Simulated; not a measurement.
Output of an unnamed-code run (abridged):

```
WARN basis.ecutwfc = 420 eV, the default
WARN dft: RAYON_NUM_THREADS=1 ignored (pool sized by the plan → 1); use --threads N
basis.fft_grid_basis auto: the FFT boxes are laid along the combinations [[1, 0, -1], [0, 1, -1], [0, 0, 1]] of the cell's own vectors, 3.356, 3.356 and 9.061 …
Pseudopotentials: kind: paw
Pseudopotential: In, paw, valence charge 13
Pseudopotential: Ga, paw, valence charge 13
Pseudopotential: Zn, paw, valence charge 12
Pseudopotential: O, paw, valence charge 6
Crystal: 7 atoms, lattice volume = 86.352 Å³
Basis set: ecut = 420 eV, 1697 PW (Γ), FFT grids on a1−a3, a2−a3, a3, exchange–correlation on 48×48×128 points (8 copies of the dense FFT grid, shifted against one another)
Bands: 38, of which v1, the nominal top of the filled ones, is band 31 counted from 1 (30 counted from 0)
Symmetry: 6 space group operations
Space group: R3m (ITA 160), of the structure as read, at distance tolerance 4.4e-5 Å
k-points: 44 of 343 (time reversal used)
Initial density: superposition of atomic densities (chi_scale 0.1, normalization cell, long waves kept (reshape's long-wave potential 0.15 eV rms))
Initial wavefunctions: pseudopotential atomic-orbital guess
Eigensolver: davidson
Functional: x = pbe(κ = 0.804, μ = 0.2195149727645171), c = pbe(β = 0.06672455060314922)
SCF iter   1: F=—  HF=-14972.265011 eV  |F-HF|=—  |Δ(HF+E_count)|=         —  Δρ=9.61e-2  dr2=5.37e0  ethr=3.10e-3  ⟨swp⟩=5.7  Hψ=6712  notcnv=0  defer=2
all-band conjugate gradients solve this SCF's bands
preconditioner: auto → Resta (q_TF=auto, 2.582 Å⁻¹)
SCF iter   2: F=—  HF=-14971.038556 eV  |F-HF|=—  |Δ(HF+E_count)|=    1.23e0  Δρ=3.78e-2  dr2=1.21e0  ethr=3.10e-3  ⟨swp⟩=2.2  Hψ=3450  notcnv=0  defer=80
SCF iter   3: F=—  HF=-14970.724882 eV  |F-HF|=—  |Δ(HF+E_count)|=   3.14e-1  Δρ=1.80e-2  dr2=2.87e-1  ethr=1.95e-3  ⟨swp⟩=2.1  Hψ=2938  notcnv=0  defer=79
SCF iter   4: F=—  HF=-14970.659330 eV  |F-HF|=—  |Δ(HF+E_count)|=   6.56e-2  Δρ=7.65e-3  dr2=3.17e-2  ethr=4.62e-4  ⟨swp⟩=2.5  Hψ=2570  notcnv=0  defer=79
SCF iter   5: F=—  HF=-14970.670179 eV  |F-HF|=—  |Δ(HF+E_count)|=   1.08e-2  Δρ=2.75e-3  dr2=6.24e-3  ethr=5.11e-5  ⟨swp⟩=2.1  Hψ=3400  notcnv=0  defer=73
SCF iter   6: F=—  HF=-14970.668237 eV  |F-HF|=—  |Δ(HF+E_count)|=   1.94e-3  Δρ=1.13e-3  dr2=9.93e-4  ethr=1.01e-5  ⟨swp⟩=2.0  Hψ=2784  notcnv=0  defer=73
SCF iter   7: F=—  HF=-14970.668537 eV  |F-HF|=—  |Δ(HF+E_count)|=   3.00e-4  Δρ=5.62e-4  dr2=2.19e-4  ethr=1.60e-6  ⟨swp⟩=2.9  Hψ=3260  notcnv=0  defer=73
SCF iter   8: F=—  HF=-14970.668780 eV  |F-HF|=—  |Δ(HF+E_count)|=   2.43e-4  Δρ=1.41e-4  dr2=1.17e-5  ethr=3.53e-7  ⟨swp⟩=2.0  Hψ=2826  notcnv=0  defer=73
SCF iter   9: F=—  HF=-14970.668822 eV  |F-HF|=—  |Δ(HF+E_count)|=   4.15e-5  Δρ=3.67e-5  dr2=1.19e-6  ethr=1.89e-8  ⟨swp⟩=2.0  Hψ=2616  notcnv=0  defer=73
SCF iter  10: F=-14970.668823 eV  HF=-14970.668823 eV  |F-HF|=7.90e-8  |Δ(HF+E_count)|=   1.72e-6  Δρ=7.44e-6  dr2=4.77e-8  ethr=1.61e-10  ⟨swp⟩=9.2  Hψ=8670  notcnv=0
SCF 1 converged in 10 iterations: F = -14970.668823 eV  dr2 = 4.77e-8
SCF converged after 10 iterations
Free energy (F): -14970.668823 eV
Harris-Foulkes:  -14970.668823 eV  (|F-HF|=7.90e-8)
Internal energy: -14970.662199 eV  (E = F + TS)
E sigma→0 (E₀):  -14970.665511 eV
Entropy (-TS):   -0.006625 eV (-0.946 meV/atom)
Fermi energy:    8.769516 eV
--- Per-component energies (eV) ---
  E_band       = -22.239153
  E_kinetic    = 1148.888444
  E_local      = -5524.305707  (includes V_loc(G=0)·N_el)
  E_nonlocal   = 1276.709710
  E_hartree    = 2466.631811
  E_xc         = -565.762794
  E_vxc        = -555.659050  (∫ρ·V_xc dr)
  E_paw        = -8764.194904  (= ΣΔE_a)
  E_vpaw       = -1301.136091  (= ΣTr[D̂ρ^β])
  E_aug_tail   = 0.002720  (compensation charges beyond the density's cutoff)
  E_ewald      = -5008.631478
  E_smearing   = -0.006625  (= −TS)
  E_closure    = -0.000000  (closes the sum)
  Σ components = -14970.668823   (vs F -14970.668823, Δ=0.00e0)
--- Forces (eV/Å), atoms counted from 1 ---
  atom   1  In    -0.00000000    -0.00000003    -1.40532477
  atom   2  Ga     0.00000000     0.00000002     0.80985685
  atom   3  Zn     0.00000000     0.00000001     0.34620222
  atom   4  O      0.00000000    -0.00000003    -1.51507951
  atom   5  O     -0.00000000    -0.00000002    -1.15898961
  atom   6  O     -0.00000000     0.00000003     1.73568402
  atom   7  O      0.00000000     0.00000002     1.18774511
  max |Σ_I F_I| component: 9.43e-5 eV/Å
--- Stress (GPa, compression-positive) ---
        0.076620       0.000000       0.000000
        0.000000       0.076620      -0.000000
        0.000000      -0.000000      -3.929024
  P = ⅓ Tr σ = -1.2586 GPa (-12.586 kbar)
  The stress holds the Pulay correction. Without it, at fixed plane waves, as pw.x and ABINIT print it: P = -1.6548 GPa
--- Band table (eV; the first three rows and the last of 44) ---
  k-point 0: bands = ["-11.2431", "-10.2983", "-8.9370", "-8.4551", "-6.5328", "-6.5328", "-6.2061", "-6.2061", "-5.8880", "-5.0715", "-5.0715", "-4.9510", "-4.7433", "-4.7433", "2.3409", "3.1900", "3.1900", "3.1952", "4.3044", "4.3044", "4.5928", [...]
  k-point 1: bands = ["-11.1507", "-10.2189", "-8.9562", "-8.4243", "-6.4984", "-6.4979", "-6.2214", "-6.2085", "-5.9005", "-5.0146", "-4.9424", "-4.9040", "-4.7470", "-4.7014", "2.2790", "3.1052", "3.1631", "3.2841", "3.5528", "4.2182", "4.4230", [...]
  k-point 2: bands = ["-10.9404", "-10.0742", "-8.9670", "-8.3170", "-6.4194", "-6.3833", "-6.2523", "-6.2134", "-5.9003", "-4.9453", "-4.9312", "-4.7987", "-4.7042", "-4.3518", "1.4935", "2.8256", "3.0890", "3.4425", "3.4666", "3.9495", "3.9666", [...]
  k-point 43: bands = ["-11.1469", "-10.2265", "-8.9687", "-8.4017", "-6.4984", "-6.4981", "-6.2215", "-6.2085", "-5.9097", "-5.0146", "-4.9411", "-4.9007", "-4.7470", "-4.7029", "2.1328", "3.1265", "3.2839", "3.3023", "3.8860", "4.2374", "4.2753", [...]
```

The structure:

```
CELL_PARAMETERS angstrom
      1.67814     0.96888     8.85163
     -1.67814     0.96888     8.85163
      0.00000    -1.93775     8.85163
ATOMIC_POSITIONS crystal
  In 0.00000 0.00000 0.00000
  Ga 0.78290 0.78290 0.78290
  Zn 0.21710 0.21710 0.21710
  O  0.87180 0.87180 0.87180
  O  0.12820 0.12820 0.12820
  O  0.70720 0.70720 0.70720
  O  0.29280 0.29280 0.29280
```

Q: Reconstruct the input of this run.

A: Other spellings and defaults could give the same log, and not every line can be read from it. The input that was run (DFT, PBE, plane waves, PAW files):

Unnamed-code input:
```yaml
# ZnInGaO4
crystal:
  lattice:
    - [1.67814300, 0.96887700, 8.85163400]
    - [-1.67814300, 0.96887700, 8.85163400]
    - [0.00000000, -1.93775300, 8.85163400]
  atoms:
    - { symbol: In, position: [0.00000000, 0.00000000, 0.00000000] }
    - { symbol: Ga, position: [0.78290000, 0.78290000, 0.78290000] }
    - { symbol: Zn, position: [0.21710000, 0.21710000, 0.21710000] }
    - { symbol: O, position: [0.87180000, 0.87180000, 0.87180000] }
    - { symbol: O, position: [0.12820000, 0.12820000, 0.12820000] }
    - { symbol: O, position: [0.70720000, 0.70720000, 0.70720000] }
    - { symbol: O, position: [0.29280000, 0.29280000, 0.29280000] }
kpoints:
  mp_grid:
    grid: [7, 7, 7]
hamiltonian:
  xc: pbe
  pseudopotentials:
    paw: { folder: ./paw }
    kind: paw
scf:
  occupations:
    method: fermi_dirac
    width: 0.1 eV
output:
  forces: true
  eigenvalues: true
  stress: true
```

The starting cell was generated: these elements placed on a structure prototype, without a prior relaxation; it need not be a known phase or ordering of this composition. Its lattice was rescaled by a random factor within 2.5 % of one. Forces in this geometry exceed 1 eV/Å. The unnamed code's pressure includes its estimate of the finite-basis (Pulay) stress. The run gives no clean gap (levels at the Fermi energy touch, overlap or are partly filled at this smearing), which alone does not show that the compound is a metal.

The unnamed code is an electronic-structure program.
